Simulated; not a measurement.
```yaml
crystal:
  lattice:
    - [4.02460, 0.00000, 0.00000]
    - [0.00000, 4.02460, 0.00000]
    - [0.00000, 0.00000, 31.71500]
  atoms:
    - { symbol: Pb, position: [0.00000, 0.00000, 0.05619] }
    - { symbol: O, position: [0.50000, 0.50000, 0.06295] }
    - { symbol: Ti, position: [0.50000, 0.50000, 0.12227] }
    - { symbol: O, position: [0.50000, 0.00000, 0.12575] }
    - { symbol: O, position: [0.00000, 0.50000, 0.12575] }
    - { symbol: Pb, position: [0.00000, 0.00000, 0.18309] }
    - { symbol: O, position: [0.50000, 0.50000, 0.18607] }
    - { symbol: Ti, position: [0.50000, 0.50000, 0.24719] }
    - { symbol: O, position: [0.50000, 0.00000, 0.24719] }
    - { symbol: O, position: [0.00000, 0.50000, 0.24719] }
    - { symbol: Pb, position: [0.00000, 0.00000, 0.31130] }
    - { symbol: O, position: [0.50000, 0.50000, 0.30832] }
    - { symbol: Ti, position: [0.50000, 0.50000, 0.37211] }
    - { symbol: O, position: [0.50000, 0.00000, 0.36864] }
    - { symbol: O, position: [0.00000, 0.50000, 0.36864] }
    - { symbol: Pb, position: [0.00000, 0.00000, 0.43819] }
    - { symbol: O, position: [0.50000, 0.50000, 0.43143] }
    - { symbol: Ti, position: [0.50000, 0.50000, 0.49684] }
    - { symbol: O, position: [0.50000, 0.00000, 0.49197] }
    - { symbol: O, position: [0.00000, 0.50000, 0.49197] }
    - { symbol: K, position: [0.00000, 0.00000, 0.55604] }
    - { symbol: O, position: [0.50000, 0.50000, 0.55688] }
    - { symbol: Ta, position: [0.50000, 0.50000, 0.62025] }
    - { symbol: O, position: [0.50000, 0.00000, 0.62025] }
    - { symbol: O, position: [0.00000, 0.50000, 0.62025] }
    - { symbol: K, position: [0.00000, 0.00000, 0.68368] }
    - { symbol: O, position: [0.50000, 0.50000, 0.68376] }
    - { symbol: Ta, position: [0.50000, 0.50000, 0.74719] }
    - { symbol: O, position: [0.50000, 0.00000, 0.74719] }
    - { symbol: O, position: [0.00000, 0.50000, 0.74719] }
    - { symbol: K, position: [0.00000, 0.00000, 0.81071] }
    - { symbol: O, position: [0.50000, 0.50000, 0.81062] }
    - { symbol: Ta, position: [0.50000, 0.50000, 0.87413] }
    - { symbol: O, position: [0.50000, 0.00000, 0.87414] }
    - { symbol: O, position: [0.00000, 0.50000, 0.87414] }
    - { symbol: K, position: [0.00000, 0.00000, 0.93834] }
    - { symbol: O, position: [0.50000, 0.50000, 0.93750] }
    - { symbol: Ti, position: [0.50000, 0.50000, 0.99754] }
    - { symbol: O, position: [0.50000, 0.00000, 0.00241] }
    - { symbol: O, position: [0.00000, 0.50000, 0.00241] }
```

Level of theory: PBE (plane waves to 420 eV, PAW). Spin–orbit coupling is left out; the runs are not spin-polarised; with elements this heavy it can move edges by tenths of an eV. Its k-point mesh 9×9×1, Fermi–Dirac width 0.05 eV.

Q: This cell holds two materials in layers. Name them, and give its gap.

A: A (001) superlattice of 4 unit cells of PbTiO3 and 4 of KTaO3 (both in the cubic perovskite type), in-plane lattice that of KTaO3; the last plane of KTaO3 is replaced by that of PbTiO3, so both interfaces are alike; the cell holds Pb4O24Ti5K4Ta3 (PbTiO3 held in this type, which need not be the stable form; untilted and non-polar, as the cell's symmetry holds it, where a distortion can lie lower).
| Item | Value |
|---|---|
| strain of bulk PbTiO3 held on this lattice, in plane and along the normal | +1.46 %, then -1.16 % |
| PBE gap of the superlattice by band count | none: it is metallic, since with 4 KO planes to 3 TaO2 planes the cell is one electron short of filled valence bands (holes from its composition, not a gap closed by PBE) |
| band offsets | not given, since the middle of a layer isn't like its bulk (the averaged potential bends, or planes rumple or pair) |
